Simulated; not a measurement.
A 96-atom cell of H on the O site in polar orthorhombic ZrO2, charge −1, off equilibrium (a step of a relaxation). Computed with PBE, PAW (plane waves to 420 eV). 2×2×2 shifted k-points, no spin polarisation. The relaxation began from the geometry relaxed at the charge before, with small random moves.

```
96
Lattice="10.648 0.000 0.000 0.000 10.196 0.000 0.000 0.000 10.256" Properties=species:S:1:pos:R:3 pbc="T T T"
Zr     0.122     1.346     1.235
Zr     2.462     1.371     3.833
Zr     2.930     3.802     1.341
Zr     5.166     3.746     3.920
O      0.727     0.302     3.134
H      1.217     2.706     0.084
O      1.431     2.735     2.502
O      1.973     0.418     0.677
O      3.395     4.780     3.187
O      3.888     2.402     0.078
O      4.125     2.378     2.634
O      4.659     4.799     0.576
Zr     0.162     1.330     6.430
Zr     2.365     1.394     9.146
Zr     2.812     3.720     6.479
Zr     5.156     3.729     9.016
O      0.734     0.208     8.108
O      1.208     2.735     5.156
O      1.428     2.749     7.793
O      1.940     0.337     5.643
O      3.399     4.769     8.280
O      3.853     2.364     5.179
O      4.119     2.400     7.736
O      4.605     4.761     5.730
Zr     0.185     6.433     1.334
Zr     2.494     6.469     3.926
Zr     2.826     8.848     1.342
Zr     5.154     8.856     3.911
O      0.728     5.432     3.168
O      1.216     7.853     0.063
O      1.465     7.822     2.632
O      1.986     5.463     0.617
O      3.395     9.872     3.153
O      3.878     7.482     0.064
O      4.121     7.481     2.626
O      4.605     9.865     0.597
Zr     0.183     6.407     6.486
Zr     2.493     6.436     9.023
Zr     2.799     8.882     6.498
Zr     5.141     8.859     9.023
O      0.753     5.416     8.288
O      1.190     7.821     5.201
O      1.461     7.785     7.753
O      1.951     5.422     5.721
O      3.356     9.895     8.298
O      3.855     7.488     5.205
O      4.115     7.478     7.762
O      4.602     9.863     5.731
Zr     5.490     1.357     1.324
Zr     7.829     1.351     3.886
Zr     8.144     3.745     1.347
Zr    10.473     3.733     3.871
O      6.039     0.335     3.151
O      6.530     2.728     0.061
O      6.768     2.730     2.630
O      7.267     0.331     0.592
O      8.697     4.773     3.165
O      9.153     2.388     0.081
O      9.406     2.375     2.631
O     10.020     4.678     0.678
Zr     5.472     1.365     6.469
Zr     7.832     1.348     9.019
Zr     8.169     3.728     6.474
Zr    10.517     3.644     9.062
O      6.043     0.340     8.284
O      6.528     2.727     5.192
O      6.783     2.719     7.751
O      7.252     0.326     5.703
O      8.742     4.740     8.285
O      9.182     2.376     5.172
O      9.428     2.304     7.732
O      9.934     4.746     5.710
Zr     5.507     6.487     1.327
Zr     7.822     6.459     3.900
Zr     8.164     8.823     1.305
Zr    10.486     8.842     3.886
O      6.046     5.429     3.142
O      6.543     7.838     0.044
O      6.785     7.830     2.622
O      7.302     5.446     0.581
O      8.698     9.857     3.125
O      9.208     7.414     0.045
O      9.448     7.464     2.608
O      9.911     9.813     0.552
Zr     5.477     6.455     6.466
Zr     7.832     6.437     9.000
Zr     8.138     8.837     6.445
Zr    10.481     8.814     8.987
O      6.060     5.416     8.268
O      6.516     7.816     5.182
O      6.774     7.819     7.740
O      7.268     5.422     5.721
O      8.691     9.839     8.272
O      9.175     7.462     5.181
O      9.435     7.454     7.733
O      9.891     9.870     5.667
```

Problem. Which atoms (counted from 1) feel the largest forces, and how much energy is released by the end of this relaxation?

Solution. 
```
atom     Fx     Fy     Fz  size (eV/Å)
----  -----  -----  -----  -----------
Zr14   0.29  -0.44  -0.39         0.66
Zr1   -0.11  -0.06   0.64         0.65
H6     0.31   0.32  -0.08         0.45
Zr64  -0.36   0.19  -0.03         0.41
Zr3   -0.24  -0.19   0.26         0.40
Zr15   0.34  -0.11  -0.17         0.39
```
Relaxation lowers the energy by 0.17 eV.
